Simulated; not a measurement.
# TlBiS2: pressure series

Start from TlBiS2 (space group R-3m, No. 166; a = 4.085 Å, c = 21.696 Å (hexagonal axes)).

Cell and atoms are relaxed at each pressure.

Method: PBEsol, PAW, 420 eV (spin-orbit coupling left out).

Notes on the quantities. enthalpy: H = E + PV relative to the base's energy.

| variant | band gap | volume per atom | enthalpy |
|---|---|---|---|
| base | 0.15 eV | 26.13 Å³ | – |
| pressure −2 GPa | 0.35 eV | 27.40 Å³ | -0.33 eV/atom |
| pressure −1 GPa | 0.25 eV | 26.72 Å³ | -0.16 eV/atom |
| pressure 0.9 GPa | 0.08 eV | 25.66 Å³ | +0.15 eV/atom |
| pressure 2.1 GPa | zero | 25.09 Å³ | +0.34 eV/atom |
| pressure 4.5 GPa | zero | 24.13 Å³ | +0.70 eV/atom |
| pressure 9 GPa | zero | 22.74 Å³ | +1.36 eV/atom |
| pressure 22.5 GPa | zero | 19.70 Å³ | +3.15 eV/atom |
| pressure 30 GPa | zero | 18.40 Å³ | +4.04 eV/atom |

The mesh was chosen for an insulator and is coarse for the gapless case. With Bi and Tl present, leaving out spin-orbit coupling can change the band edges. Load acts through the strain it causes; cell and atoms are relaxed under it. No phonon test of stability was made. No other phases were tried under pressure. The final runs are not spin-polarised. Gaps under 0.05 eV, about the width of the smearing, are given as zero. The zero or small gap of TlBiS2 can change with the level of theory.
